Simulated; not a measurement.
Data:

```
CELL_PARAMETERS angstrom
      3.32803     0.00000     0.00000
      0.00000     3.32803     0.00000
      1.66402    -1.66402     1.64672
ATOMIC_POSITIONS crystal
  Nb 0.00000 0.00000 0.00000
```

No spin polarisation.

All numbers come from PBE, no spin-orbit coupling. Settings: 28×28×28 k-points, 0.1 eV Fermi–Dirac smearing.

What is the computed pressure (mean of the normal stresses, compression positive)?

-0.8 GPa.

What space group does the calculation give?

I4/mmm (No. 139).

The cells carry an imposed strain or load. Stability against distortions was not tested. The final runs are not spin-polarised. The cell was made from Nb in the bcc (W type) structure (space group Im-3m, No. 229) by this change: biaxial strain +0.50 %, plane normal [001], relaxed out of plane.
